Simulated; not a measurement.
**A computed series for AgI: pressure series**

Start from AgI in the zinc blende structure (space group F-43m, No. 216; a = 6.6283 Å).

Cell and atoms are relaxed at each pressure.

Computed with PBE, PAW, 420 eV (no SOC).

```json
[
 {"variant": "base", "electron mass": "0.18 mₑ (at Γ)", "volume per atom": "36.40 Å³"},
 {"variant": "pressure −2 GPa", "electron mass": "0.19 mₑ (at Γ)", "volume per atom": "40.25 Å³"},
 {"variant": "pressure −1 GPa", "electron mass": "0.18 mₑ (at Γ)", "volume per atom": "37.98 Å³"},
 {"variant": "pressure 1.8 GPa", "electron mass": "0.17 mₑ (at Γ)", "volume per atom": "34.30 Å³"},
 {"variant": "pressure 4.2 GPa", "electron mass": "0.16 mₑ (at Γ)", "volume per atom": "32.35 Å³"},
 {"variant": "pressure 9 GPa", "electron mass": "?", "volume per atom": "?"},
 {"variant": "pressure 18 GPa", "electron mass": "0.14 mₑ (at Γ)", "volume per atom": "26.82 Å³"},
 {"variant": "pressure 30 GPa", "electron mass": "0.14 mₑ (at Γ)", "volume per atom": "24.46 Å³"},
 {"variant": "pressure 45 GPa", "electron mass": "0.14 mₑ (at Γ)", "volume per atom": "22.54 Å³"},
 {"variant": "pressure 60 GPa", "electron mass": "0.14 mₑ (at Γ)", "volume per atom": "21.18 Å³"}
]
```

Q: Fill in the withheld entries from the trend.

A: 
- pressure 9 GPa, electron mass: 0.15 mₑ (at Γ)
- pressure 9 GPa, volume per atom: 29.75 Å³

Spin-orbit coupling, missing from the scalar runs, can matter with I. The levels and masses belong to the bands next to the band gap. Load acts through the strain it causes; cell and atoms are relaxed under it. Effective masses come from finite differences of ±0.01 Å⁻¹. Stability against distortions was not tested. Real AgI turns to the denser rock-salt structure well below the lowest positive pressure here; that phase was not computed, so all compressed cells here are hypothetical zinc blende past the real transition.
